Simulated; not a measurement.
Run on ZrC (rock salt, Fm-3m before the atoms were displaced, 2 atoms in the cell): relaxation of the atoms.

Method of the run: PBE (plane waves, PAW).

The change in words: atoms moved at random; relax: default → atoms; relax.f_tol: default → 0.005 eV/Å. Reference geometry:
```
CELL_PARAMETERS angstrom
      0.00000     2.35643     2.35643
      2.35643     0.00000     2.35643
      2.35643     2.35643     0.00000
ATOMIC_POSITIONS crystal
  Zr 0.00000 0.00000 0.00000
  C  0.50000 0.50000 0.50000
```

Reference input (self-consistent single point, DFT, PBE, plane waves, default PAW files): kpoints.mp_grid.grid = 8 8 8; hamiltonian.xc = pbe; hamiltonian.pseudopotentials = {kind: paw} (the program's default PAW files); scf.occupations.method = cold; scf.occupations.width = 0.1 eV. This run's input differs from it in these lines:

Input:
```diff
@@ -6,4 +6,4 @@
   atoms:
-    - { symbol: Zr, position_ang: [0.00000000, 0.00000000, 0.00000000] }
-    - { symbol: C, position_ang: [2.35643500, 2.35643500, 2.35643500] }
+    - { symbol: Zr, position_ang: [-0.00373495, -0.00020265, 0.00029455] }
+    - { symbol: C, position_ang: [2.36016995, 2.35663765, 2.35614045] }
 kpoints:
@@ -15,2 +15,4 @@
   occupations: { method: cold, width: 0.1 eV }
+relax:
+  f_tol: 0.005
 output:
```

Output, abridged:

```
   [... SCF lines of the steps left out ...]
relax step   1: F+E_penalty+E_count = -4436.49261924 eV  Δ(F+E_penalty+E_count) = +0.000e0 eV  max|allowed force component| = 5.548e-2 eV/Å  Δτ_max = 0.0000 Å  (5 SCF iters, dr2 threshold 6.25e-7 eV, accepted)
relax step   2: F+E_penalty+E_count = -4436.49281108 eV  Δ(F+E_penalty+E_count) = -1.918e-4 eV  max|allowed force component| = 1.598e-2 eV/Å  Δτ_max = 0.0027 Å  (3 SCF iters, dr2 threshold 1.92e-7 eV, accepted)
relax step   3: F+E_penalty+E_count = -4436.49282853 eV  Δ(F+E_penalty+E_count) = -1.745e-5 eV  max|allowed force component| = 2.159e-5 eV/Å  Δτ_max = 0.0011 Å  (4 SCF iters, accepted)
Stability not checked (fill_not_monotonic)
Free energy (F): -4436.492829 eV
Internal energy: -4436.492568 eV  (E = F + TS)
E sigma→0 (E₀):  -4436.492742 eV
Entropy (-TS):   -0.000260 eV (-0.130 meV/atom)
Fermi energy:    14.684897 eV
--- Forces (eV/Å), atoms counted from 1 ---
  atom   1  Zr     0.00002409     0.00000256    -0.00000342
  atom   2  C     -0.00001909    -0.00000233     0.00000307
--- Stress (GPa, compression-positive) ---
       -0.578223      -0.000000      -0.000000
       -0.000000      -0.578222      -0.000000
       -0.000000      -0.000000      -0.578225
  P = ⅓ Tr σ = -0.5782 GPa (-5.782 kbar)
   [... lines left out ...]
--- Relaxed structure (3 steps of the walk, 3 accepted, 0 SCFs on fresh bases) ---
  F+E_penalty+E_count = -4436.49282853 eV   max|allowed force component| = 2.159e-5 eV/Å
  atoms:
    - { symbol: Zr, position: [6.074433360878091e-7, -4.731556493782535e-7, -7.06132449047127e-7] }
    - { symbol: C, position: [0.4999993925566639, 0.5000004731556493, 0.500000706132449] }
```

The run converged. 

Summary of the result:
* **Free energy E − TS (on the zero of these files)**: -4436.4928 eV
* **Fermi level (on the code's own zero)**: 14.68 eV
* **Pressure**: -0.58 GPa
* **Relaxation steps**: 3

The starting cell comes from a database of computed structures (which also holds hypothetical and non-ambient phases and stackings), without a prior relaxation at this level. For this run, on top of that: atoms moved at random. The program's pressure includes its estimate of the finite-basis (Pulay) stress.
